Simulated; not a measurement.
Input:

```xyz
12
Lattice="0.0000 5.1790 5.1790 5.1790 0.0000 5.1790 5.1790 5.1790 0.0000" Properties=species:S:1:pos:R:3 pbc="T T T"
Sn     1.2948     3.8843     3.8843
Sn     3.8843     3.8843     1.2948
Sn     3.8843     1.2948     3.8843
Sn     1.2948     1.2948     1.2948
S      9.0804     6.4567     6.4567
S      6.4909     6.4909     3.8672
S      6.4567     9.0804     6.4567
S      3.8672     3.8672     3.8672
S      9.0804     9.0804     9.0804
S      6.4909     3.8672     6.4909
S      6.4567     6.4567     9.0804
S      3.8672     6.4909     6.4909
```

These are PBEsol, rigid bands (plane waves, PAW, scalar-relativistic) values and carry that method's errors. Geometry: cell and atoms relaxed with PBEsol.

Problem. What conductivity effective mass do dilute holes have at 300 K?

Solution. 0.89 mₑ.

Problem. Predict the electron conductivity mass (n e² τ/σ) at 300 K, by direction if it differs.

Solution. 0.42 mₑ.

Problem. And the band gap?

Solution. 1.06 eV at this level; semilocal functionals usually fall short of the measured gap.

Rigid bands, one relaxation time for all states, no polarons. Spin-orbit coupling is left out; where it splits the top of the valence band it changes the hole mass and lowers the gap by about a third of the splitting.

SnS2 (Fd-3m) is not the form stable at room temperature and pressure; it is a metastable, high-pressure, high- or low-temperature or hypothetical form.
